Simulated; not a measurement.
Starting geometry of a relaxation of a model of amorphous Ti20O43Lu2, as a machine-learned potential (CHGNet) left it. It is a model cell: composition and starting density were chosen by hand, and all elements were melted together.

```yaml
crystal:
  lattice:
    - [9.30755, 0.00000, 0.00000]
    - [0.00000, 9.30755, 0.00000]
    - [0.00000, 0.00000, 9.30755]
  atoms:
    - { symbol: Ti, position: [0.05216, 0.17930, 0.12786] }
    - { symbol: Ti, position: [0.37628, 0.59411, 0.08857] }
    - { symbol: Ti, position: [0.46291, 0.10207, 0.44221] }
    - { symbol: Ti, position: [0.08484, 0.00793, 0.79496] }
    - { symbol: Ti, position: [0.14088, 0.29326, 0.54860] }
    - { symbol: Ti, position: [0.87242, 0.46349, 0.51785] }
    - { symbol: Ti, position: [0.18588, 0.93794, 0.40468] }
    - { symbol: Ti, position: [0.50494, 0.46669, 0.35480] }
    - { symbol: Ti, position: [0.10844, 0.54669, 0.27010] }
    - { symbol: Ti, position: [0.55360, 0.14755, 0.75173] }
    - { symbol: Ti, position: [0.42968, 0.87699, 0.82740] }
    - { symbol: Ti, position: [0.75802, 0.48951, 0.16064] }
    - { symbol: Ti, position: [0.54893, 0.83463, 0.23855] }
    - { symbol: Ti, position: [0.92742, 0.86249, 0.22267] }
    - { symbol: Ti, position: [0.86596, 0.32969, 0.89306] }
    - { symbol: Ti, position: [0.22751, 0.31654, 0.87535] }
    - { symbol: Ti, position: [0.00427, 0.64335, 0.96451] }
    - { symbol: Ti, position: [0.92664, 0.83322, 0.58998] }
    - { symbol: Ti, position: [0.74766, 0.62682, 0.77348] }
    - { symbol: Ti, position: [0.41300, 0.51219, 0.72573] }
    - { symbol: O, position: [0.91574, 0.61450, 0.20413] }
    - { symbol: O, position: [0.44072, 0.77791, 0.06585] }
    - { symbol: O, position: [0.97427, 0.13505, 0.93606] }
    - { symbol: O, position: [0.47708, 0.27093, 0.33530] }
    - { symbol: O, position: [0.22401, 0.42550, 0.67153] }
    - { symbol: O, position: [0.08584, 0.77004, 0.34140] }
    - { symbol: O, position: [0.17037, 0.63264, 0.08447] }
    - { symbol: O, position: [0.59681, 0.02248, 0.31376] }
    - { symbol: O, position: [0.66570, 0.79019, 0.83054] }
    - { symbol: O, position: [0.94897, 0.25503, 0.50099] }
    - { symbol: O, position: [0.22779, 0.19610, 0.02800] }
    - { symbol: O, position: [0.10933, 0.02074, 0.23965] }
    - { symbol: O, position: [0.37093, 0.91026, 0.36861] }
    - { symbol: O, position: [0.44694, 0.98956, 0.66196] }
    - { symbol: O, position: [0.73120, 0.83155, 0.15266] }
    - { symbol: O, position: [0.56801, 0.67949, 0.34105] }
    - { symbol: O, position: [0.81580, 0.31665, 0.09784] }
    - { symbol: O, position: [0.85710, 0.42182, 0.70742] }
    - { symbol: O, position: [0.97199, 0.83954, 0.02473] }
    - { symbol: O, position: [0.86596, 0.06311, 0.17591] }
    - { symbol: O, position: [0.73789, 0.41636, 0.36533] }
    - { symbol: O, position: [0.23813, 0.92529, 0.87384] }
    - { symbol: O, position: [0.81114, 0.65893, 0.56831] }
    - { symbol: O, position: [0.81592, 0.54659, 0.95958] }
    - { symbol: O, position: [0.98383, 0.68858, 0.78057] }
    - { symbol: O, position: [0.31834, 0.53145, 0.27958] }
    - { symbol: O, position: [0.73001, 0.19723, 0.84107] }
    - { symbol: O, position: [0.05910, 0.50121, 0.46537] }
    - { symbol: O, position: [0.60111, 0.50402, 0.78894] }
    - { symbol: O, position: [0.07413, 0.35298, 0.22615] }
    - { symbol: O, position: [0.47644, 0.48335, 0.53954] }
    - { symbol: O, position: [0.41770, 0.27398, 0.78269] }
    - { symbol: O, position: [0.25187, 0.15134, 0.46157] }
    - { symbol: O, position: [0.05474, 0.41537, 0.92298] }
    - { symbol: O, position: [0.86887, 0.93481, 0.43074] }
    - { symbol: O, position: [0.34275, 0.47874, 0.93345] }
    - { symbol: O, position: [0.62369, 0.16154, 0.55533] }
    - { symbol: O, position: [0.38567, 0.70169, 0.74317] }
    - { symbol: O, position: [0.88702, 0.95413, 0.73948] }
    - { symbol: O, position: [0.13960, 0.18252, 0.72488] }
    - { symbol: O, position: [0.11672, 0.90782, 0.59951] }
    - { symbol: O, position: [0.56244, 0.49944, 0.13613] }
    - { symbol: O, position: [0.54284, 0.02189, 0.91944] }
    - { symbol: Lu, position: [0.77163, 0.97727, 0.95471] }
    - { symbol: Lu, position: [0.77892, 0.15408, 0.37334] }
```

Method: PBE, scalar-relativistic without spin-orbit coupling (plane waves to 420 eV, PAW). Sampling: the zone centre alone; Fermi-Dirac width 0.02 eV; no spin polarisation. The cell may change its shape at fixed volume.

Cut-offs for bonds: Ti-Ti 3.12 Å, Ti-O 2.42 Å, Ti-Lu 3.62 Å, O-O 1.58 Å, O-Lu 2.78 Å, Lu-Lu 4.11 Å. Two cations that share two anions don't count as bonded, nor two that share one unless they lie closer than Ti-Ti 3.04 Å, Ti-Lu 3.52 Å, Lu-Lu 4.00 Å.

Task: What does the relaxation do?

Result: The energy falls by 8 meV/atom in 16 steps, and the largest force component goes from 0.47 to 0.030 eV/Å. Self-consistency was reached. Stress components of up to 1.3 GPa stay. Mean coordination at one set of cut-offs (metal atoms count anions alone where O, N, F or Cl are present): Ti 5.55 to 5.40, O 2.91 to 2.84, Lu 7.00 to 7.00.

Task: How do the atoms move (Å, apart from the cell's own change and a common shift)?

Result: 
```json
[
 {"atom": "O45", "dx": "0.22", "dy": "0.04", "dz": "-0.09"},
 {"atom": "O28", "dx": "0.04", "dy": "-0.13", "dz": "0.18"},
 {"atom": "O58", "dx": "0.03", "dy": "0.08", "dz": "-0.19"},
 {"atom": "O56", "dx": "-0.08", "dy": "0.15", "dz": "-0.10"},
 {"atom": "O51", "dx": "-0.15", "dy": "-0.11", "dz": "-0.07"},
 {"atom": "O21", "dx": "-0.02", "dy": "0.01", "dz": "0.17"},
 {"atom": "O22", "dx": "-0.04", "dy": "-0.03", "dz": "0.15"},
 {"atom": "O44", "dx": "0.03", "dy": "0.15", "dz": "-0.05"},
 {"atom": "O36", "dx": "0.07", "dy": "-0.09", "dz": "0.10"},
 {"atom": "Ti17", "dx": "0.07", "dy": "-0.02", "dz": "-0.13"},
 {"atom": "O37", "dx": "0.06", "dy": "0.11", "dz": "-0.05"},
 {"atom": "O24", "dx": "0.06", "dy": "-0.10", "dz": "-0.08"},
 {"atom": "Ti19", "dx": "-0.13", "dy": "-0.03", "dz": "-0.02"},
 {"atom": "Ti13", "dx": "0.04", "dy": "-0.09", "dz": "0.08"},
 {"atom": "Ti20", "dx": "-0.08", "dy": "0.03", "dz": "-0.09"},
 {"atom": "Ti11", "dx": "0.02", "dy": "0.07", "dz": "-0.11"},
 {"atom": "Ti12", "dx": "0.00", "dy": "0.12", "dz": "-0.02"},
 {"atom": "O57", "dx": "-0.05", "dy": "0.10", "dz": "0.05"},
 {"atom": "O29", "dx": "-0.10", "dy": "0.04", "dz": "-0.06"},
 {"atom": "O34", "dx": "-0.02", "dy": "0.10", "dz": "-0.03"},
 {"atom": "O49", "dx": "-0.07", "dy": "0.01", "dz": "-0.08"},
 {"atom": "O55", "dx": "0.05", "dy": "-0.09", "dz": "-0.03"},
 {"atom": "O26", "dx": "0.10", "dy": "-0.03", "dz": "0.01"},
 {"atom": "Ti10", "dx": "0.03", "dy": "0.09", "dz": "0.03"},
 {"atom": "O27", "dx": "-0.05", "dy": "-0.06", "dz": "0.05"},
 {"atom": "O52", "dx": "-0.01", "dy": "0.07", "dz": "0.04"},
 {"atom": "O39", "dx": "-0.05", "dy": "-0.07", "dz": "0.01"},
 {"atom": "Ti8", "dx": "0.03", "dy": "-0.07", "dz": "-0.02"},
 {"atom": "O35", "dx": "-0.04", "dy": "-0.06", "dz": "0.03"},
 {"atom": "O46", "dx": "0.02", "dy": "-0.07", "dz": "-0.01"},
 {"atom": "Lu65", "dx": "-0.02", "dy": "-0.04", "dz": "0.05"},
 {"atom": "Ti18", "dx": "0.05", "dy": "-0.03", "dz": "0.04"},
 {"atom": "O61", "dx": "-0.01", "dy": "0.06", "dz": "0.01"},
 {"atom": "O63", "dx": "-0.03", "dy": "0.04", "dz": "-0.03"},
 {"atom": "O25", "dx": "-0.04", "dy": "0.05", "dz": "-0.01"},
 {"atom": "Ti1", "dx": "0.06", "dy": "0.01", "dz": "0.00"},
 {"atom": "O48", "dx": "-0.04", "dy": "-0.01", "dz": "0.04"},
 {"atom": "Ti9", "dx": "0.04", "dy": "0.01", "dz": "0.04"},
 {"atom": "Ti2", "dx": "-0.04", "dy": "-0.03", "dz": "0.02"},
 {"atom": "O38", "dx": "-0.06", "dy": "-0.01", "dz": "0.00"},
 {"atom": "O50", "dx": "0.03", "dy": "-0.02", "dz": "0.04"},
 {"atom": "O43", "dx": "-0.02", "dy": "0.02", "dz": "0.04"},
 {"atom": "Ti16", "dx": "0.03", "dy": "0.03", "dz": "-0.02"},
 {"atom": "O40", "dx": "-0.05", "dy": "-0.01", "dz": "0.01"},
 {"atom": "O33", "dx": "0.00", "dy": "-0.04", "dz": "0.03"},
 {"atom": "O31", "dx": "-0.01", "dy": "0.04", "dz": "-0.01"},
 {"atom": "Ti4", "dx": "0.04", "dy": "-0.02", "dz": "-0.01"},
 {"atom": "Ti7", "dx": "0.04", "dy": "-0.02", "dz": "0.00"},
 {"atom": "Ti14", "dx": "-0.01", "dy": "-0.04", "dz": "0.02"},
 {"atom": "O54", "dx": "-0.01", "dy": "0.01", "dz": "-0.04"},
 {"atom": "Ti3", "dx": "0.01", "dy": "-0.01", "dz": "0.04"},
 {"atom": "O42", "dx": "0.04", "dy": "-0.01", "dz": "-0.01"},
 {"atom": "Ti15", "dx": "0.04", "dy": "-0.01", "dz": "0.00"},
 {"atom": "O59", "dx": "0.01", "dy": "-0.03", "dz": "0.00"},
 {"atom": "O60", "dx": "0.03", "dy": "0.01", "dz": "0.02"},
 {"atom": "O30", "dx": "0.01", "dy": "-0.03", "dz": "0.02"},
 {"atom": "O62", "dx": "0.00", "dy": "-0.02", "dz": "-0.03"},
 {"atom": "Lu64", "dx": "-0.01", "dy": "-0.01", "dz": "0.03"},
 {"atom": "O32", "dx": "-0.02", "dy": "-0.01", "dz": "0.01"},
 {"atom": "O41", "dx": "-0.01", "dy": "-0.02", "dz": "-0.02"},
 {"atom": "O53", "dx": "0.01", "dy": "0.02", "dz": "0.01"},
 {"atom": "Ti5", "dx": "-0.02", "dy": "-0.01", "dz": "0.01"},
 {"atom": "O47", "dx": "0.01", "dy": "0.01", "dz": "0.02"},
 {"atom": "Ti6", "dx": "-0.02", "dy": "0.00", "dz": "-0.01"},
 {"atom": "O23", "dx": "0.00", "dy": "0.00", "dz": "0.00"}
]
```
